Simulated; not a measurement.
```
CELL_PARAMETERS angstrom
      0.13428     5.73848     5.73848
      5.87276     0.00000     5.87276
      5.73848     5.73848     0.13428
ATOMIC_POSITIONS crystal
  Cs 0.24820 0.25180 0.24820
  Cs 0.75180 0.74820 0.75180
  Ag 0.50000 0.50000 0.50000
  Bi 0.00000 0.00000 0.00000
  Br 0.74653 0.24926 0.25347
  Br 0.25347 0.75074 0.74653
  Br 0.25141 0.74859 0.25141
  Br 0.74859 0.25141 0.74859
  Br 0.25347 0.24926 0.74653
  Br 0.74653 0.75074 0.25347
```

No spin polarisation.

Computed with an electronic-structure code, PBE, PAW, cutoff 420 eV, no SOC. Γ-centred 5×5×5 mesh, Fermi–Dirac width 0.05 eV.

**Question.** Predict the band gap.

**Answer.** 1.30 eV.

**Question.** What is the computed smallest direct gap?

**Answer.** 2.25 eV.

**Question.** Predict the electron mass.

**Answer.** 0.35 mₑ along k, 0.26 mₑ across (at L).

Spin-orbit coupling, missing from the scalar runs, can matter with Bi. The cells carry an imposed strain or load. Effective masses come from finite differences of ±0.01 Å⁻¹. Along k means along the line from Γ to the band edge. Whether these cells are dynamically stable was not tested. The cell was made from Cs$_{2}$AgBiBr$_{6}$ (space group Fm-3m, No. 225) by this change: tensor shear ε_xz = +2.34 %.
